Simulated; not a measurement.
The work function (top / bottom face where they differ) in a series of structures.

Cell A: a slab of Ag (fcc, Fm-3m) cut along (111), 9 atoms, hexagonal cell of 2.93 Å (7.5 Å²), symmetry P-3m1, 19.1 Å thick under 16 Å of vacuum, in-plane vectors held at the crystal's; planes from bottom to top: Ag × 9; all atoms within 0.5 Å of the crystal's sites, so no reconstruction; spin state with PBE: run without spin, k-point mesh 18×18×1.
```yaml
crystal:
  lattice:
    - [2.93342, 0.00000, 0.00000]
    - [1.46671, 2.54042, 0.00000]
    - [0.00000, 0.00000, 35.16103]
  atoms:
    - { symbol: Ag, position: [0.33333, 0.33333, 0.22859] }
    - { symbol: Ag, position: [0.66667, 0.66667, 0.29635] }
    - { symbol: Ag, position: [0.00000, 0.00000, 0.36398] }
    - { symbol: Ag, position: [0.33333, 0.33333, 0.43198] }
    - { symbol: Ag, position: [0.66667, 0.66667, 0.50000] }
    - { symbol: Ag, position: [0.00000, 0.00000, 0.56802] }
    - { symbol: Ag, position: [0.33333, 0.33333, 0.63602] }
    - { symbol: Ag, position: [0.66667, 0.66667, 0.70365] }
    - { symbol: Ag, position: [0.00000, 0.00000, 0.77141] }
```

Cell B: a slab of Ag (fcc, Fm-3m) cut along (100), 11 atoms, square cell of 2.93 Å (8.6 Å²), symmetry P4/mmm, 20.7 Å thick under 16 Å of vacuum, in-plane vectors held at the crystal's; planes from bottom to top: Ag × 11; all atoms within 0.5 Å of the crystal's sites, so no reconstruction; spin state with PBE: run without spin, k-point mesh 16×16×1.
```yaml
crystal:
  lattice:
    - [2.93342, 0.00000, 0.00000]
    - [0.00000, 2.93342, 0.00000]
    - [0.00000, 0.00000, 36.74242]
  atoms:
    - { symbol: Ag, position: [0.00000, 0.00000, 0.21892] }
    - { symbol: Ag, position: [0.50000, 0.50000, 0.27425] }
    - { symbol: Ag, position: [0.00000, 0.00000, 0.33079] }
    - { symbol: Ag, position: [0.50000, 0.50000, 0.38723] }
    - { symbol: Ag, position: [0.00000, 0.00000, 0.44362] }
    - { symbol: Ag, position: [0.50000, 0.50000, 0.50000] }
    - { symbol: Ag, position: [0.00000, 0.00000, 0.55638] }
    - { symbol: Ag, position: [0.50000, 0.50000, 0.61277] }
    - { symbol: Ag, position: [0.00000, 0.00000, 0.66921] }
    - { symbol: Ag, position: [0.50000, 0.50000, 0.72575] }
    - { symbol: Ag, position: [0.00000, 0.00000, 0.78108] }
```

Cell C: a slab of Ag (fcc, Fm-3m) cut along (110), 13 atoms, rectangular cell of 4.15 × 2.93 Å (12.2 Å²), symmetry Pmmm, 17.4 Å thick under 16 Å of vacuum, in-plane vectors held at the crystal's; planes from bottom to top: Ag × 13; all atoms within 0.5 Å of the crystal's sites, so no reconstruction; spin state with PBE: run without spin, k-point mesh 11×16×1.
```xyz
13
Lattice="4.1485 0.0000 0.0000 0.0000 2.9334 0.0000 0.0000 0.0000 33.6005" Properties=species:S:1:pos:R:3 pbc="T T T"
Ag     0.0000     0.0000     8.0986
Ag     2.0742     1.4667     9.4368
Ag     0.0000     0.0000    10.9583
Ag     2.0742     1.4667    12.4069
Ag     0.0000     0.0000    13.8731
Ag     2.0742     1.4667    15.3371
Ag     0.0000     0.0000    16.8003
Ag     2.0742     1.4667    18.2634
Ag     0.0000     0.0000    19.7274
Ag     2.0742     1.4667    21.1936
Ag     0.0000     0.0000    22.6423
Ag     2.0742     1.4667    24.1637
Ag     0.0000     0.0000    25.5019
```

Computed with an electronic-structure code (plane waves, PAW), its PAW set soft_1, cutoff 420 eV, 500 eV for r2SCAN. The structures are at rest with PBE, within the held lattices; other levels are single points on them. Neutral cells; Fermi-Dirac smearing of at most 0.10 eV in the solids, energies taken to zero width. The lattices are those relaxed with PBE, so at other levels the solids can be strained, which adds to the spread. No structure search was made; lower ones may exist. No correction for cell size. Spin-orbit coupling is left out. A dispersion term ran beside these levels; it doesn't touch the electrons. Vacuum level less Fermi level; the slabs are metallic.

Give the work function (top / bottom face where they differ) (eV) at the level r2SCAN, cell by cell.


```tsv
system	r2SCAN
A	4.36
B	4.20
C	4.07
```

With r2SCAN the top face's value is lowest for C and highest for A.

How do the other levels compare?


| system | PBE |
|---|---|
| A | 4.41 |
| B | 4.25 |
| C | 4.13 |

With PBE the top face's value is lowest for C and highest for A.

The program is an electronic-structure code.
